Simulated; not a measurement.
**Short convergence ladders for Y2In (P3m1, 6 atoms in the cell)**

```xyz
6
Lattice="5.3780 0.0000 0.0000 -2.6890 4.6575 0.0000 0.0000 0.0000 6.7500" Properties=species:S:1:pos:R:3 pbc="T T T"
Y      0.0000     0.0000     0.0500
Y      0.0000     0.0000     3.3750
Y      0.0000     3.1050     5.0625
Y      2.6890     1.5525     1.6875
In     0.0000     3.1050     1.6875
In     2.6890     1.5525     5.0625
```
Moments meant for the start (each program seeds them in its own way; μB, in the order of the atoms Y Y Y Y In In): 1.0 1.0 0.0 0.0 0.0 0.0.

Base method: PBEsol, default PAW files made with PBE (plane waves).

Base settings: basis.ecutwfc = 420 eV; kpoints.mp_grid.grid = 5 5 3; hamiltonian.xc = pbesol; hamiltonian.pseudopotentials = {kind: paw} (the program's default PAW files); magnetization.spin_polarized = true; scf.occupations.method = gaussian; scf.occupations.width = 0.1 eV.

The count of work is k-points × plane waves × bands × iterations; it is no time. Core times come from one kind of shared machine, to one figure; runs under 30 s give none.

**The k-point mesh**

Only quantities that move along the ladder and can be compared are tabulated.

```csv
kpoints.mp_grid.grid,free energy less the last step's (meV/atom),pressure (GPa),largest difference of a force vector from the last step's (eV/Å),net moment (μB/atom),count of work / last,core time / last (rough)
1 1 1,22.08,-9.76,0.222,0.333,0.020,–
2 2 1,96.69,-0.35,0.090,0.000,0.043,–
2 2 2,45.03,-1.23,0.170,0.123,0.062,–
4 4 3,-1.01,-1.67,0.004,0.000,0.18,–
5 5 3,1.67,-1.80,0.019,0.153,0.22,0.2
6 6 4,0.33,-1.80,0.027,0.001,0.59,0.5
8 8 6,0.00,-1.82,0.000,0.082,1.0,1
```

Coarsest kpoints.mp_grid.grid that holds the net moment within 0.05 μB/atom: not settled: the last two steps still differ by 0.081 μB/atom, over half the tolerance, so the ladder does not show it.

**The k-point mesh at a smearing width of 0.02 eV**

In this ladder: scf.occupations.width = 0.02 eV.

Only quantities that move along the ladder and can be compared are tabulated.

| kpoints.mp_grid.grid | free energy less the last step's (meV/atom) | pressure (GPa) | largest difference of a force vector from the last step's (eV/Å) | net moment (μB/atom) | count of work / last | core time / last (rough) |
|---|---|---|---|---|---|---|
| 3 3 2 | 1.05 | -2.03 | 0.291 | 0.185 | 0.055 | – |
| 4 4 3 | -1.53 | -1.68 | 0.051 | 0.000 | 0.14 | – |
| 5 5 3 | 2.16 | -1.85 | 0.014 | 0.185 | 0.13 | 0.1 |
| 7 7 5 | 0.78 | -1.82 | 0.007 | 0.107 | 0.26 | 0.2 |
| 10 10 7 | 0.23 | -1.83 | 0.016 | 0.142 | 0.66 | 0.7 |
| 11 11 8 | 0.00 | -1.85 | 0.000 | 0.145 | 1.0 | 1 |

Coarsest kpoints.mp_grid.grid that holds the free energy within 2 meV/atom of the last step, with all finer ones: 7 7 5, at 0.26 of the last step's count of work and about 0.2 of the last step's time; the step before is off by 2.2 meV/atom.

Coarsest kpoints.mp_grid.grid that holds the net moment within 0.02 μB/atom of the last step, with all finer ones: 10 10 7; the step before is off by 0.039 μB/atom.

Coarsest kpoints.mp_grid.grid that holds the pressure within 0.1 GPa of the last step, with all finer ones: 5 5 3, at 0.13 of the last step's count of work and about 0.1 of the last step's time; the step before is off by 0.17 GPa.

**The k-point mesh at a smearing width of 0.3 eV**

In this ladder: scf.occupations.width = 0.3 eV.

Only quantities that move along the ladder and can be compared are tabulated.

At this width the smearing has changed the magnetic state: on the 11 11 8 mesh the net moment is 0.00, against 0.145 μB/atom on the same mesh at a width of 0.02 eV.

```csv
kpoints.mp_grid.grid,pressure (GPa),largest difference of a force vector from the last step's (eV/Å),count of work / last,core time / last (rough)
3 3 2,-1.93,0.029,0.055,–
5 5 3,-1.80,0.002,0.12,0.1
7 7 5,-1.80,0.000,0.32,0.3
10 10 7,-1.81,0.000,0.79,0.8
11 11 8,-1.81,0.000,1.0,1
```

Coarsest kpoints.mp_grid.grid that holds the pressure within 0.1 GPa of the last step, with all finer ones: 5 5 3, at 0.12 of the last step's count of work and about 0.1 of the last step's time; the step before is off by 0.12 GPa.

Coarsest kpoints.mp_grid.grid that holds the forces within 0.02 eV/Å of the last step, with all finer ones: 5 5 3, at 0.12 of the last step's count of work and about 0.1 of the last step's time; the step before is off by 0.029 eV/Å.

On the base run: the starting cell comes from a database of computed structures (which also holds hypothetical and non-ambient phases and stackings), without a prior relaxation at this level. Its lattice was rescaled by up to half a per cent. One atom was moved a little off its site on purpose. The moments set on the first two Y atoms shrank from 1.0 to about 0.17 μB each. This weak moment of a metal comes and goes with the k-point mesh at widths of 0.1 and 0.02 eV, so the steps of those ladders don't all hold the same magnetic state, and their energy and force differences include that change. The program's pressure includes its estimate of the finite-basis (Pulay) stress.

Keys are those of the program.
